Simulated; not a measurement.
How far PBE and r2SCAN part for ZnO, isotropic strain +5.34 %

The reference is ZnO in the wurtzite structure (space group P6_3mc, No. 186; a = 3.2796 Å, c = 5.2933 Å).

(Cell as relaxed with PBE.)

Levels (PAW): PBE (420 eV, no SOC); r2SCAN (500 eV, no spin-orbit coupling).

Each level relaxes its own structure.

```csv
base,PBE,r2SCAN
volume per atom,12.33 Å³,11.81 Å³
lattice parameter a,3.280 Å,3.235 Å
band gap,0.74 eV,1.24 eV
```

The change: every lattice vector is stretched by 5.34 %, atoms relaxed at fixed cell.

```json
[
 {"quantity": "shift of the gap caused by the change", "PBE": "-0.24 eV", "r2SCAN": "___"},
 {"quantity": "pressure (mean of the normal stresses, compression positive)", "PBE": "-14.24 GPa", "r2SCAN": "___"},
 {"quantity": "valence-band top at Γ (three highest levels, from the VBM)", "PBE": "0.00, 0.00, -0.04 eV", "r2SCAN": "___"},
 {"quantity": "band gap", "PBE": "0.50 eV", "r2SCAN": "___"}
]
```

Problem. Predict the r2SCAN column.

Solution. 
- shift of the gap caused by the change, r2SCAN: -0.25 eV
- pressure (mean of the normal stresses, compression positive), r2SCAN: -16.62 GPa
- valence-band top at Γ (three highest levels, from the VBM), r2SCAN: 0.00, 0.00, -0.05 eV
- band gap, r2SCAN: 0.99 eV

PBE's pressure lies 2.38 GPa above r2SCAN's; PBE's band gap lies 0.49 eV below r2SCAN's. Neither level is exact; r2SCAN is the comparison here, not a measurement.

Stability against distortions was not tested.
